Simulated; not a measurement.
Start of a relaxation of TaN(111), N-ended-slab on WS2 (a run towards one local minimum of the spacing) (WS2 trigonal-prismatic (1H); facing atoms over hollows or bridges; layers strained to one cell):

```
CELL_PARAMETERS angstrom
      3.15936     0.00000     0.00000
     -1.57968     2.73608     0.00000
      0.00000     0.00000    31.16100
ATOMIC_POSITIONS crystal
  S  0.66667 0.33333 0.28882
  W  0.33333 0.66667 0.33921
  S  0.66667 0.33333 0.38959
  N  0.00000 0.00000 0.46661
  Ta 0.33333 0.66667 0.50737
  N  0.66667 0.33333 0.54813
  Ta 0.00000 0.00000 0.58889
  N  0.33333 0.66667 0.62966
  Ta 0.66667 0.33333 0.67041
  N  0.00000 0.00000 0.71118
```

Method: PBE+D3(BJ) (plane waves to 420 eV, PAW). No spin–orbit coupling; the runs are not spin-polarised. Its k-point mesh 15×15×1, Fermi–Dirac width 0.05 eV. A dipole correction is on.

Held fixed: the whole cell; x and y of atoms 9, 10 are held; free forces relaxed under 0.012 eV/Å.

**Question.** What does it relax into, and how much energy is released?

**Answer.** The energy falls by 2.116 eV, and the end has space group P3m1, which the start had and the run cannot lower; the largest move of an atom within the cell is 0.360 Å (N4).

```
CELL_PARAMETERS angstrom
      3.15936     0.00000     0.00000
     -1.57968     2.73608     0.00000
      0.00000     0.00000    31.16100
ATOMIC_POSITIONS crystal
  S  0.66667 0.33333 0.28718
  W  0.33333 0.66667 0.33776
  S  0.66667 0.33333 0.38818
  N  0.00000 0.00000 0.47817
  Ta 0.33333 0.66667 0.50637
  N  0.66667 0.33333 0.54867
  Ta 0.00000 0.00000 0.58946
  N  0.33333 0.66667 0.63038
  Ta 0.66667 0.33333 0.67275
  N  0.00000 0.00000 0.70096
```
